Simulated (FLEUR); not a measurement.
## Several settings converged on Zn (P-3m1, 2 atoms in the cell)

```
Zn
1.0
    1.33665    -2.31515     0.00000
    1.33665     2.31515     0.00000
    0.00000     0.00000     4.97475
Zn
2
Direct
  0.33333   0.66667   0.26005
  0.66667   0.33333   0.75000
```

Base method: FLEUR with PBE, all-electron FLAPW (FLEUR), scalar-relativistic valence.

Base settings: Kmax = 4.3 1/bohr; GmaxXC = 15 1/bohr; xcFunctional = pbe; jspins = 1; l_soc = F; mode = hist; fermiSmearingEnergy = 0.00367493 Htr; mesh (inpgen div1-3) = 7 7 3; inpgen gamma flag = false; Gmax = 15 1/bohr.

**The k-point mesh**

Moved along: kpt_gamma.

Only quantities that move along the ladder and can be compared are tabulated.

These are the values that this program gave, and no reference: the default basis lacks the next d shell.

```csv
kpt_div,free energy less the last step's (meV/atom),largest difference of a force vector from the last step's (eV/Å)
2 2 1,738.63,0.133
4 4 2,-144.94,0.029
5 5 3,3.09,0.057
7 7 3,-31.98,0.013
7 7 4,-32.11,0.010
9 9 4,16.68,0.016
20 20 10,0.00,0.000
```

Coarsest kpt_div that holds the forces within 0.02 eV/Å: not settled: the last two steps still differ by 0.016 eV/Å, over half the tolerance, so the ladder does not show it.

Coarsest kpt_div that holds the free energy within 5 meV/atom: not settled: the last two steps still differ by 17 meV/atom, over half the tolerance, so the ladder does not show it.

Two neighbours can agree and both be off: 7 7 3 and 7 7 4 differ by 0.13 meV/atom in the free energy, yet lie about 32 meV/atom from the last step.

**The k-point mesh at a smearing width of 0.05 eV**

In this ladder: fermiSmearingEnergy = 0.00183747 Htr. Moved along: kpt_gamma.

The second cell is the first with its lattice scaled by 0.98.

Only quantities that move along the ladder and can be compared are tabulated.

These are the values that this program gave, and no reference: the default basis lacks the next d shell.

| kpt_div | free energy less the last step's (meV/atom) | energy of the compressed cell less the first (meV/atom) | largest difference of a force vector from the last step's (eV/Å) |
|---|---|---|---|
| 5 5 3 | 4.67 | 13.59 | 0.059 |
| 7 7 4 | -30.58 | 7.42 | 0.013 |
| 11 11 5 | 8.35 | 9.44 | 0.007 |
| 15 15 7 | -1.10 | 8.48 | 0.004 |
| 19 19 9 | 0.61 | 8.62 | 0.002 |
| 27 27 13 | 0.00 | 8.41 | 0.000 |

Coarsest kpt_div that holds the free energy within 2 meV/atom of the last step, with all finer ones: 15 15 7; the step before is off by 8.4 meV/atom.

Coarsest kpt_div that holds the forces within 0.02 eV/Å of the last step, with all finer ones: 7 7 4; the step before is off by 0.059 eV/Å.

Coarsest kpt_div that holds the energy of the compressed cell less the first within 0.5 meV/atom of the last step, with all finer ones: 15 15 7; the step before is off by 1.0 meV/atom.

The energy difference between the two cells stays within 1 meV/atom of the last step's from 15 15 7 on, the total only from 19 19 9 on: much of the error is common to both cells and cancels.

**The mesh under tetrahedron occupations**

In this ladder: mode = tetra; fermiSmearingEnergy = 0.0001 Htr; kpt_gamma = true.

Only quantities that move along the ladder and can be compared are tabulated.

These are the values that this program gave, and no reference: the default basis lacks the next d shell.

```tsv
kpt_div	free energy less the last step's (meV/atom)	largest difference of a force vector from the last step's (eV/Å)
6 6 3	183.87	0.018
7 7 4	78.44	0.026
9 9 4	94.68	0.012
14 14 7	29.75	0.003
21 21 10	7.04	0.003
26 26 13	0.00	0.000
```

Coarsest kpt_div that holds the free energy within 5 meV/atom: not settled: the last two steps still differ by 7.0 meV/atom, over half the tolerance, so the ladder does not show it.

Coarsest kpt_div that holds the forces within 0.01 eV/Å of the last step, with all finer ones: 14 14 7; the step before is off by 0.012 eV/Å.

On the base run: the starting cell has typed, rounded lattice constants, without a prior relaxation at this level. Its lattice was rescaled by up to half a per cent. One atom was moved a little off its site on purpose. Values depend on the basis (sphere radii, cutoffs, local orbitals), which need not be converged.
